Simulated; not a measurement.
Ga_Si+Ga_Si+Ga_Si (silicon host)

Method: PBE, PAW (plane waves to 420 eV). A 2×2×2 supercell of 64 sites was used; the energies come from a 2×2×2 shifted sampling of its zone. Site at the start: a built cluster, 6.0 Å across. Finite-size correction: monopole term and site-potential alignment. Dielectric constants: PBE linear response of the host. Host gap at this level: 0.61 eV. A cell of this size leaves errors of a few tenths of an eV. PBE underestimates the host's gap, which shifts levels and can delocalise carriers. Spin–orbit coupling is left out. Each state is the lowest found from its start.

Formation energies E_f are given with the Fermi level at the valence-band maximum. Chemical conditions: host crystal and elements as references (Δμ(Si) = 0.00 eV, Δμ(Ga) = 0.00 eV; Ga taken from its element, since no compound that bounds it was computed at this level; only phases computed here count, gases as isolated molecules at 0 K). Reference phases: Ga: alpha gallium, Si: silicon.

```tsv
charge	moment (μB)	largest move off a lattice site (Å)	image correction with alignment (eV)	E_f, host crystal and elements as references (eV)
+1†	not spin-polarised	0.06	0.08	–
0†	quenched	0.07	0.00	2.12
−1†	not spin-polarised	0.07	0.08	–
```

† Not settled in this cell, so no level is given, and the neutral E_f is only rough, as it has holes spread in the valence band and no correction for band filling: charge +1: carriers not clearly localised, level within 0.1 eV of a band edge or past it; charge 0: a level filled in part, carriers not clearly localised, level within 0.1 eV of a band edge or past it; charge −1: a level filled in part.

Starting moments that weren't kept: charge 0 began with 1 μB and ended with 0.0.

Flagged in the runs: a doubtful potential alignment.

All states together cost around 30 core-minutes (rough).
